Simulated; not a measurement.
Consider PbTiO3 in the cubic perovskite structure (space group Pm-3m, No. 221; a = 3.919 Å). Axes: x, y, z lie along the cube axes.

Structures relaxed with PBEsol (plane waves to 420 eV, PAW, no SOC).

Base:

Simulated powder pattern, Cu Kα1, λ = 1.54056 Å (kinematic, ideal powder, no thermal factors, no anomalous dispersion; the 14 strongest lines at most, above 2 %, up to 2θ = 90°):

```json
[
 {"2θ (°)": "22.67", "I/Imax (%)": "40", "hkl": "(100)"},
 {"2θ (°)": "32.28", "I/Imax (%)": "100", "hkl": "(110)"},
 {"2θ (°)": "39.80", "I/Imax (%)": "29", "hkl": "(111)"},
 {"2θ (°)": "46.29", "I/Imax (%)": "30", "hkl": "(200)"},
 {"2θ (°)": "52.14", "I/Imax (%)": "21", "hkl": "(210)"},
 {"2θ (°)": "57.56", "I/Imax (%)": "40", "hkl": "(211)"},
 {"2θ (°)": "67.54", "I/Imax (%)": "18", "hkl": "(220)"},
 {"2θ (°)": "72.26", "I/Imax (%)": "11", "hkl": "(221)"},
 {"2θ (°)": "76.85", "I/Imax (%)": "18", "hkl": "(310)"},
 {"2θ (°)": "81.36", "I/Imax (%)": "11", "hkl": "(311)"},
 {"2θ (°)": "85.82", "I/Imax (%)": "6.3", "hkl": "(222)"}
]
```

It is then changed as follows: biaxial strain −2.78 %, plane normal [110], relaxed out of plane (Cartesian); in-plane vectors clamped, the third vector and the atoms free.

How do the reflections move or split?


Simulated powder pattern, Cu Kα1, λ = 1.54056 Å (kinematic, ideal powder, no thermal factors, no anomalous dispersion; the 14 strongest lines at most, above 2 %, up to 2θ = 90°):

```tsv
2θ (°)	d (Å)	I/Imax (%)	hkl
22.75	3.905	41	(100)
23.33	3.810	20	(001)
31.55	2.833	28	(110)
32.81	2.727	100	(101)
33.22	2.694	24	(1 -1 0)
39.61	2.274	23	(111)
40.99	2.200	21	(1 -1 1)
46.47	1.952	30	(200)
47.70	1.905	14	(002)
52.63	1.738	11	(201)
53.47	1.712	15	(102)
56.99	1.615	21	(211)
59.10	1.562	19	(2 -1 1)
68.79	1.364	18	(202)
```

The indices refer to the base's conventional cell; one index is shown for lines that coincide. The space group is now Cmmm (No. 65).

Whether these cells are dynamically stable was not tested. All final runs are without spin polarisation. Many cubic perovskites are stable only at high temperature; tilts and polar distortions were not tested. This is not the structure that PbTiO3 has at room temperature and ambient pressure.

The program is a code for electronic structure.
